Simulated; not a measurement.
The starting structures come from a database of crystals and need not be the phases stable at ambient conditions.

 Where the default PAW files enter, the runs use the earlier of the program's two default sets.

Given:

```
CELL_PARAMETERS angstrom
      5.64750     0.00000     0.00000
      0.00000     5.64750     0.00000
      2.82375    -2.82375     5.66217
ATOMIC_POSITIONS crystal
  Zn 0.25000 0.25000 0.50000
  Zn 0.00000 0.00000 0.00000
  Sn 0.75000 0.75000 0.50000
  Sn 0.50000 0.50000 0.00000
  P  0.62500 0.35362 0.25000
  P  0.35362 0.12500 0.75000
  P  0.12500 0.89638 0.25000
  P  0.89638 0.62500 0.75000
```

Space group of this cell: I-42d, chalcopyrite. The cell is taken as given.

Computed with r2SCAN (plane waves, PAW).

The current runs along the normal of the first two printed vectors; no spin-orbit coupling. Scaled by the factor s: all lengths (ions clamped). Meshes 6×6×6 and 6×6 across the current in all rows.

```csv
s,mean pressure (GPa),slowest mid-gap decay constant κ (1/Å)
0.98,5.4,0.110
1.00,0.1,0.089
1.02,-3.8,?
```

Problem. Take the slope of the slowest mid-gap decay constant κ against ln s from the two given rows, extrapolate to s = 1.02, and say what the run there gives.

Solution. Slope = (0.110 − 0.089) / ln 0.98 = -1.04 1/Å. The line gives 0.089 + (-1.04) × ln 1.02 = 0.068 1/Å. The run gives 0.067 1/Å, which agrees with the line within the rounding of the given values.
